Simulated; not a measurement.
Take YN in the rock salt structure (space group Fm-3m, No. 225) as the base.

```
CELL_PARAMETERS angstrom
      0.00000     2.40990     2.40990
      2.40990     0.00000     2.40990
      2.40990     2.40990     0.00000
ATOMIC_POSITIONS crystal
  Y  0.00000 0.00000 0.00000
  N  0.50000 0.50000 0.50000
```

Cartesian axes are those of the cell as printed.

All numbers come from LDA, no SOC.

Strains are applied to the cell and any free atomic positions relax; under biaxial strain the out-of-plane vector relaxes too.

One change was made to it. Results:

```json
[
 {"quantity": "energy relative to the base (free energy F)", "base": "0 meV/atom", "after": "+16 meV/atom"},
 {"quantity": "pressure (mean of the normal stresses, compression positive)", "base": "0.0 GPa", "after": "6.4 GPa"},
 {"quantity": "shortest interatomic distance", "base": "2.410 Å", "after": "2.362 Å"}
]
```

Question: Which change produced these results?
(A) biaxial strain +2.00 %, plane normal [001], relaxed out of plane
(B) biaxial strain +1.00 %, plane normal [001], relaxed out of plane
(C) biaxial strain −1.50 %, plane normal [001], relaxed out of plane
(D) biaxial strain −2.00 %, plane normal [001], relaxed out of plane

Answer: D, biaxial strain −2.00 %, plane normal [001], relaxed out of plane. For comparison, the energy relative to the base in the other runs: biaxial strain +1.00 %, plane normal [001], relaxed out of plane gives +3.5 meV/atom; biaxial strain +2.00 %, plane normal [001], relaxed out of plane gives +14 meV/atom; biaxial strain −1.50 %, plane normal [001], relaxed out of plane gives +8.8 meV/atom.

The mesh was chosen for an insulator and is coarse for the gapless case. Stability against distortions was not tested. All final runs are without spin polarisation.
